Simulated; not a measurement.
A geometry from early in the relaxation of a constructed model of the (100) surface of fcc Pt, a pseudomorphic layer of Zr in the host's stacking (bottom of the slab: a bare face, its two planes held).

```yaml
crystal:
  lattice:
    - [2.80721, 0.00000, 0.00000]
    - [0.00000, 2.80721, 0.00000]
    - [0.00000, 0.00000, 28.50000]
  atoms:
    - { symbol: Pt, position: [0.50000, 0.50000, 0.28117] }
    - { symbol: Pt, position: [0.00000, 0.00000, 0.35082] }
    - { symbol: Pt, position: [0.50000, 0.50000, 0.42038] }
    - { symbol: Pt, position: [0.00000, 0.00000, 0.49005] }
    - { symbol: Pt, position: [0.50000, 0.50000, 0.56083] }
    - { symbol: Pt, position: [0.00000, 0.00000, 0.63516] }
    - { symbol: Zr, position: [0.50000, 0.50000, 0.71186] }
```

Set-up: 7 atoms, 12.5 Å thick at the start; mesh 13x13x1; 0.1 eV smearing; dipole correction on; one frame; start symmetry kept, larger cells not searched; no spin, no spin-orbit, no U.

Question: Which of the free atoms feel forces over three tenths of the largest in PBE run with an electronic-structure code, and what are they? Held atoms (counted from 1): 1, 2.

Answer: 

```csv
atom,Fx (eV/Å),Fy,Fz
Zr7,0.00,0.00,-0.71
Pt6,0.00,0.00,0.31
```
